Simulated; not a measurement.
## Sn: response to strain

The parent structure is Sn in the diamond structure (space group Fd-3m, No. 227; relaxed with 0.1 eV smearing).

```yaml
crystal:
  lattice:
    - [0.00000, 3.32768, 3.32768]
    - [3.32768, 0.00000, 3.32768]
    - [3.32768, 3.32768, 0.00000]
  atoms:
    - { symbol: Sn, position: [0.25000, 0.25000, 0.25000] }
    - { symbol: Sn, position: [0.00000, 0.00000, 0.00000] }
```

Cartesian axes are those of the cell as printed.

Strains are applied to the cell and any free atomic positions relax; under biaxial strain the out-of-plane vector relaxes too; under stress the whole cell relaxes.

Calculations: PBE (PAW; 420 eV plane waves; no spin-orbit coupling).

Notes on the quantities. energy relative to the base: free energy F; pressure: mean of the normal stresses, compression positive.

```json
[
 {"variant": "base", "volume per atom": "36.85 Å³", "energy relative to the base": "0 meV/atom", "pressure": "0.0 GPa"},
 {"variant": "biaxial strain −3.96 %, plane normal [001], relaxed out of plane", "volume per atom": "35.30 Å³", "energy relative to the base": "+22 meV/atom", "pressure": "1.7 GPa"},
 {"variant": "isotropic strain +0.48 %", "volume per atom": "37.38 Å³", "energy relative to the base": "+0.8 meV/atom", "pressure": "-0.5 GPa"},
 {"variant": "uniaxial strain ε_yy = +3.56 %", "volume per atom": "38.16 Å³", "energy relative to the base": "+7.6 meV/atom", "pressure": "-1.1 GPa"},
 {"variant": "uniaxial strain ε_zz = −2.32 %", "volume per atom": "35.99 Å³", "energy relative to the base": "+3.5 meV/atom", "pressure": "0.9 GPa"},
 {"variant": "uniaxial strain ε_zz = +1.82 %", "volume per atom": "37.52 Å³", "energy relative to the base": "+2.0 meV/atom", "pressure": "-0.6 GPa"},
 {"variant": "uniaxial strain ε_zz = +3.85 %", "volume per atom": "38.27 Å³", "energy relative to the base": "___", "pressure": "___"},
 {"variant": "uniaxial stress, 2 GPa tension along x", "volume per atom": "37.58 Å³", "energy relative to the base": "+11 meV/atom", "pressure": "–"},
 {"variant": "tensor shear ε_xz = +0.78 %", "volume per atom": "36.85 Å³", "energy relative to the base": "+0.7 meV/atom", "pressure": "0.0 GPa"},
 {"variant": "uniaxial stress, 3 GPa tension along x", "volume per atom": "37.99 Å³", "energy relative to the base": "+26 meV/atom", "pressure": "–"}
]
```

Problem. Complete the table.

Solution. 
- uniaxial strain ε_zz = +3.85 %, energy relative to the base: +8.8 meV/atom
- uniaxial strain ε_zz = +3.85 %, pressure: -1.2 GPa

Beyond what the load breaks, stability against distortions was not tested.
